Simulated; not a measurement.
Response to strain in AlN

Consider AlN in the zinc blende structure (space group F-43m, No. 216).

```
CELL_PARAMETERS angstrom
      0.00000     2.20159     2.20159
      2.20159     0.00000     2.20159
      2.20159     2.20159     0.00000
ATOMIC_POSITIONS crystal
  Al 0.00000 0.00000 0.00000
  N  0.25000 0.25000 0.25000
```

Cartesian axes are those of the cell as printed.

Strains are applied to the cell and any free atomic positions relax; under biaxial strain the out-of-plane vector relaxes too.

All numbers come from PBE (PAW; 420 eV plane waves; spin-orbit coupling left out).

Candidates:
(a) biaxial strain +1.67 %, plane normal [111], relaxed out of plane
(b) biaxial strain −0.83 %, plane normal [111], relaxed out of plane
(c) biaxial strain +1.25 %, plane normal [111], relaxed out of plane
(d) biaxial strain +0.42 %, plane normal [111], relaxed out of plane
(e) biaxial strain +2.50 %, plane normal [111], relaxed out of plane

Notes on the quantities. in-plane stress: mean in-plane stress (compression positive).

Q: Order them by in-plane stress, highest first.

A: (b) biaxial strain −0.83 %, plane normal [111], relaxed out of plane (+4.1 GPa), (d) biaxial strain +0.42 %, plane normal [111], relaxed out of plane (-2.0 GPa), (c) biaxial strain +1.25 %, plane normal [111], relaxed out of plane (-5.7 GPa), (a) biaxial strain +1.67 %, plane normal [111], relaxed out of plane (-7.5 GPa), (e) biaxial strain +2.50 %, plane normal [111], relaxed out of plane (-10.8 GPa)

Stability against distortions was not tested. This is not the structure that AlN has at room temperature and ambient pressure.
